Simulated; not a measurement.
zinc blende ZnS; conventional cell a = b = c = 5.2967 Å, α = β = γ = 90.00°.

Another polymorph of this substance is known too; which is more stable was not tested here. Dynamical quadrupoles are not included, which affects long acoustic waves in this non-centrosymmetric crystal.

**Question.** What linear thermal expansion coefficient does quasi-harmonic lattice dynamics on the program, LDA functional, plane-wave PAW give at 700 K, and what isobaric heat capacity per mole of formula units and Grüneisen parameter?

**Answer.** α = 8.3 × 10⁻⁶ K⁻¹; C_P = 49.6 J/(mol K); γ = 0.89. Whether this phase is the stable one at each condition was not tested.
